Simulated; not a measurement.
Results of BLYP (plane waves, PAW) for Fe2P (P-62m, No. 189).

Settings: plane-wave cutoff 520 eV, 12×12×16 k mesh (along the axes of the cell as run), Fermi–Dirac smearing 0.05 eV, spin-polarised with parallel moments, scalar-relativistic PAW data made under PBE.

Shape and atoms are relaxed at each volume.

Pressure at four volumes; x = ln(V/11.686 Å³). One pressure is withheld.

```json
[
 {"V (Å³/atom)": "11.218", "x": "-0.0409", "P (GPa)": "?"},
 {"V (Å³/atom)": "11.452", "x": "-0.0202", "P (GPa)": "3.86"},
 {"V (Å³/atom)": "11.686", "x": "0.0000", "P (GPa)": "0.00"},
 {"V (Å³/atom)": "12.153", "x": "0.0392", "P (GPa)": "-6.55"}
]
```

Pass a parabola P(x) through the three rows shown, estimate the bulk modulus and its pressure derivative near zero pressure, and predict the withheld pressure.

Slopes between the rows: (0.00 − (3.86))/(0.0000 − (-0.0202)) = -191.09 and (-6.55 − (0.00))/(0.0392 − (0.0000)) = -167.09 GPa. Their difference over the span 0.0594 is c = 24.00/0.0594 = 404.0 GPa, so P(x) = 3.86 + (-191.09)(x − (-0.0202)) + 404.0 (x − (-0.0202))(x − (0.0000)). At the middle row B = −dP/dx = −[-191.09 + 404.0 × 0.0202] = 182.9 GPa, and B′ = dB/dP = 2c/B = 4.4. At x = -0.0409 the parabola gives 8.16 GPa; the run gives 8.15 GPa. The Birch–Murnaghan fit to the energies at all volumes has B0 = 182 GPa and B′ = 4.5.

Note: the magnetic order was assumed, not searched for or taken from measurement; the bulk modulus comes from volumes at which shape and atoms were relaxed.

The program is an electronic-structure code.
